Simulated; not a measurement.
One structure in several materials: (10-10) film, 3 layers, bare. Model cells with vacuum, each cut from its own PBE crystal and relaxed in the symmetry of the start; in-plane lattice held, smallest surface cell. Spin was allowed only where a name says so.

Candidates: AlP (wurtzite, the less common polytype); InN (wurtzite); InAs (wurtzite, the less common polytype); GaP (wurtzite, the less common polytype). Spin-orbit coupling is left out.

### Question
Order them by gap (lowest first) at the level PBE run with an electronic-structure code.

### Answer
InN (wurtzite) (0.36 eV), InAs (wurtzite, the less common polytype) (0.54 eV), GaP (wurtzite, the less common polytype) (1.5 eV), AlP (wurtzite, the less common polytype) (1.9 eV)
